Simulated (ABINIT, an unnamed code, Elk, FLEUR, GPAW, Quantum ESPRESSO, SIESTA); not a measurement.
**FeCo (Pm-3m, 2 atoms in the cell) computed with different codes at matched settings**

Self-consistent single point, at a second geometry (lattice scaled by 0.98). First geometry:

```
FeCo
1.0
    2.78225     0.00000     0.00000
    0.00000     2.78225     0.00000
    0.00000     0.00000     2.78225
Fe Co
1 1
Direct
  0.00000   0.00000   0.00000
  0.50000   0.50000   0.50000
```
Moments meant for the start (each program seeds them in its own way; μB, in the order of the atoms Fe Co): 4.0 3.0.

Shared settings, as the unnamed code writes them: kpoints.mp_grid.grid = 8 8 8; scf.occupations.method = fermi_dirac; scf.occupations.width = 0.05 eV. Potentials and cutoffs stand in the table.

```json
[
 {"code": "FLEUR", "model": "PBE, all-electron FLAPW (FLEUR), scalar-relativistic valence", "ΔF from the first geometry (meV/atom)": "94.9", "pressure (GPa)": "–", "size of the net moment (μB/atom)": "2.16", "cutoff": "Kmax 3.8 1/bohr"},
 {"code": "GPAW", "model": "PBE, GPAW PAW datasets PBE (gpaw-data 1.0.1)", "ΔF from the first geometry (meV/atom)": "105.1", "pressure (GPa)": "35.53", "size of the net moment (μB/atom)": "2.17", "cutoff": "850 eV"},
 {"code": "unnamed code", "model": "PBE, PAW files", "ΔF from the first geometry (meV/atom)": "93.8", "pressure (GPa)": "32.44", "size of the net moment (μB/atom)": "2.17", "cutoff": "default"},
 {"code": "Quantum ESPRESSO", "model": "PBE, PseudoDojo standard norm-conserving (PBE) pseudopotentials", "ΔF from the first geometry (meV/atom)": "99.4", "pressure (GPa)": "34.32", "size of the net moment (μB/atom)": "2.22", "cutoff": "100 Ry"},
 {"code": "ABINIT", "model": "PBE, norm-conserving pseudopotentials (PseudoDojo nc-sr-05 PBE standard)", "ΔF from the first geometry (meV/atom)": "99.4", "pressure (GPa)": "34.31", "size of the net moment (μB/atom)": "2.22", "cutoff": "48 Ha"},
 {"code": "Elk", "model": "PBE, all-electron FP-LAPW, Elk's shipped species files, APW+lo basis with extra local orbitals", "ΔF from the first geometry (meV/atom)": "84.6", "pressure (GPa)": "–", "size of the net moment (μB/atom)": "2.16", "cutoff": "rgkmax 7.5"},
 {"code": "SIESTA", "model": "GGA PBE, numerical atomic orbitals DZP, PseudoDojo PBE standard norm-conserving potentials (rewritten from UPF to PSML)", "ΔF from the first geometry (meV/atom)": "71.1", "pressure (GPa)": "27.08", "size of the net moment (μB/atom)": "2.23", "cutoff": "grid 350 Ry"}
]
```

A dash marks a value that a program does not give, or that is left out as unsure.

On the unnamed code's run: the magnetic order is the one reached from the typed start; others were not searched systematically.

The spread over the programs that give each value: ΔF from the first geometry within 34.0 meV/atom; pressure within 8.45 GPa; size of the net moment within 0.07 μB/atom.

SIESTA uses small atom-centred bases, whose incompleteness enters pressures, forces and empty levels differently from a plane-wave cutoff. FLEUR and Elk treat all electrons, but the usual bases taken here (sphere radii, linearisation, local orbitals, empty states) were not tested for convergence, so the values are no reference for the others. The unnamed code's pressure is given at a fixed set of plane waves, as the other plane-wave codes print theirs; with its correction for the finite basis it is 32.74 GPa (the shift of 0.30 GPa shows how far the cutoff is from converged). In the pressure, GPAW (by 1.21), the unnamed code (by 1.88) and SIESTA (by 7.24) lie more than 1 GPa from the median of the plane-wave programs.

The starting cell comes from a database of computed structures (which also holds hypothetical and non-ambient phases and stackings), without a prior relaxation at this level. Its lattice was rescaled by a random factor within 2.5 % of one. For this run, on top of that: lattice scaled by 0.98.

Keys are those of the unnamed code.
